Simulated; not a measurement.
The starting structures come from a database of crystals and need not be the phases stable at ambient conditions.

 Where the default PAW files enter, the runs use the earlier of the program's two default sets.

```
CdMgTe2
1.0
    4.61362     0.00000     0.00000
    0.00000     4.61362     0.00000
    0.00000     0.00000     6.49047
Mg Cd Te
1 1 2
Direct
  0.50000   0.50000   0.50000
  0.00000   0.00000   0.00000
  0.00000   0.50000   0.25545
  0.50000   0.00000   0.74455
```

Space group of this cell: P-4m2. The cell is taken as given; by PBEsol its mean pressure is -0.9 GPa.

These are PBEsol (plane waves, PAW) values and carry that method's errors.

The current runs along the normal of the first two printed vectors; no spin-orbit coupling. Scaled by the factor s: all lengths (ions clamped). The meshes follow the cell: 8×8×6 and 8×8 across at s = 0.98, 8×8×6 and 8×8 across at s = 1.00, 6×6×6 and 6×6 across at s = 1.02.

```json
[
 {"s": "0.98", "mean pressure (GPa)": "1.6", "slowest mid-gap decay constant κ (1/Å)": "?"},
 {"s": "1.00", "mean pressure (GPa)": "-0.9", "slowest mid-gap decay constant κ (1/Å)": "0.107"},
 {"s": "1.02", "mean pressure (GPa)": "-2.7", "slowest mid-gap decay constant κ (1/Å)": "0.094"}
]
```

Task: Take the slope of the slowest mid-gap decay constant κ against ln s from the two given rows, extrapolate to s = 0.98, and say what the run there gives.

Result: Slope = (0.094 − 0.107) / ln 1.02 = -0.656 1/Å. The line gives 0.107 + (-0.656) × ln 0.98 = 0.120 1/Å. The run gives 0.121 1/Å, which agrees with the line within the rounding of the printed values.
